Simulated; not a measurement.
Structure of amorphous alumina (Al$_{40}$O$_{60}$) (periodic cell):

```xyz
100
Lattice="10.1674 0.0092 -0.1703 0.0092 10.4117 0.0018 -0.1703 0.0018 10.2467" Properties=species:S:1:pos:R:3 pbc="T T T"
Al     5.2211     1.0061     5.7616
Al     7.1910     7.6442     3.7904
Al     6.8557    10.1768     8.2780
Al     9.2714     7.0249     6.3282
Al     0.5742     9.3057     2.1009
Al     1.1261     4.6986     4.9727
Al     4.9491     9.1762     3.8407
Al     0.1882     3.0725     8.7771
Al     5.9528     1.3950     2.5278
Al     7.7794     9.6204     1.0917
Al     3.6250     4.2236     7.3182
Al     8.3546     2.5208     0.7810
Al     6.1585     3.1969     7.8644
Al     0.5356     8.2027     8.4491
Al     9.2785     2.4728     3.8577
Al     2.8696     0.8327     1.8316
Al     8.2680     4.5397     5.8480
Al     4.8197     7.1006     1.3881
Al     5.0624     8.5146     6.6323
Al     3.9055     2.8159     3.9150
Al     4.7979    10.0221     0.0500
Al     7.7236     6.2163     0.9718
Al     2.7278    10.1745     7.7819
Al     0.4795     5.6721    10.0191
Al     1.2541     3.4370     2.0847
Al     9.9178     6.2344     2.4431
Al     9.8134     0.3460     9.3401
Al     8.3663     1.5130     6.7144
Al     3.4054     4.8463     1.3795
Al     2.0964    10.4086     4.5548
Al     3.1627     7.1126     9.2714
Al     2.5581     6.9391     6.6047
Al     3.2656     2.4138     9.6522
Al     2.4199     7.2858     3.5424
Al     7.3818     7.2675     8.8238
Al     5.8364     5.9510     5.9230
Al     8.9797     9.7473     4.2762
Al     1.4045     2.3363     6.4931
Al     6.7774     4.5351     3.0676
Al     6.1082     4.3117     0.2188
O      6.0546     8.5170     5.0820
O      5.3693     4.6059     6.9194
O      3.1463     8.9091     4.1667
O      8.6896     8.1688     5.0540
O      6.3360     8.4871     7.8986
O      4.3233    10.1184     6.5605
O      2.9096     5.7743     7.9315
O      2.2173     2.1382     0.9000
O      6.0043     5.6798     1.6349
O      3.4673     6.4764     2.4242
O      1.9044     2.6677     8.4404
O      5.5616     0.4528     4.0465
O      7.5810     7.9421     0.3165
O      1.0052     9.9142     8.6880
O      4.6470     0.5808     1.5567
O      1.9471     0.5867     6.2549
O      9.8238     5.3784     5.6841
O      2.3251     3.8868     6.1265
O      9.9768     4.7351     8.5906
O      9.4948     2.0475     9.8063
O      2.1303     9.7436     1.5727
O      1.3551     7.1988     9.6574
O      1.6874     4.6593     0.7921
O      8.6194     0.9973     4.9294
O      4.3562     8.3377     0.0975
O      8.2006     6.4849     2.7811
O      7.5550     6.1021     6.5314
O      2.9026     3.8407     2.9136
O      9.5259     6.0568     0.7300
O      0.8123     7.6373     2.7591
O      8.0619     9.2090     2.8494
O      6.2745     5.8324     4.2457
O      6.3752    10.2380     9.9641
O      5.5603     3.0385     3.0991
O      6.5002     1.0440     7.0259
O      7.6002     4.0194     1.4579
O      8.0510     3.7507     4.2114
O      8.5409     0.1627     8.0694
O      0.5931     2.8316     4.8965
O      0.4801    10.0569     3.8157
O      4.4611     3.5272     0.5559
O      6.8498     5.7168     9.5287
O      9.9793     2.1451     7.1292
O      4.4209     2.4941     5.5362
O      6.8035     2.9667     9.5362
O      7.4877     1.1524     1.6856
O      4.4022     2.9291     8.2992
O      0.8521     7.6528     6.7971
O      0.5725     4.8425     3.2449
O      9.5686     9.8386     0.6171
O      2.1162     6.2909     4.9650
O      9.8167     2.5196     2.1394
O      4.0913     5.9486     0.0993
O      5.6694     8.2136     2.5648
O      3.1180     8.3626     7.8403
O      7.6751     3.2088     6.8518
O      2.8871     1.2655     3.5784
O      9.0053     7.6247     8.1228
O      3.5611     0.5497     9.2126
O      4.4005     6.9690     6.1626
```

All values below come from PBE, scalar-relativistic without spin-orbit coupling (plane waves to 420 eV, PAW).

A CHGNet melt-quench gave the starting glass, which DFT then relaxed. O atoms were pushed apart under 1.9 Å during the dynamics, to hinder bonds among them. The hot cell started wider than the set density and was brought back towards it in steps. It is the lowest in DFT energy of 2 quenches. It is a model cell: composition and starting density were chosen by hand, and all elements were melted together. No dispersion term was used. Its density started from a set value of 3.05 and ended at 3.12 g/cm³. The quench (nominally 100 K/ps over its main leg) was far faster than any real one, so the model tends to hold more defects than a real film. Values belong to this one cell and scatter from quench to quench. Volume and shape were free in the relaxation.

Cut-offs for bonds: Al-Al 2.66 Å, Al-O 2.20 Å, O-O 1.58 Å. Two cations that share two anions don't count as bonded, nor two that share one unless they lie closer than Al-Al 2.59 Å.

Q: Give the coordination numbers, mean bond lengths and angles.

A: 
```
Item                                                              Result
---------------------------------  -------------------------------------
Mean coordination of Al by anions  4.45 (23 with 4, 16 with 5, 1 with 6)
Mean coordination of O              2.97 (3 with 2, 56 with 3, 1 with 4)
Mean Al-O bond                     1.842 Å (spread 0.077 Å, 178 counted)
Bond angle at Al                               mean 107.7°, spread 21.5°
Bond angle at O                                mean 117.6°, spread 16.2°
```

Q: List the pairs of like atoms that count as bonded by the rules above.

A: There are none by these rules.
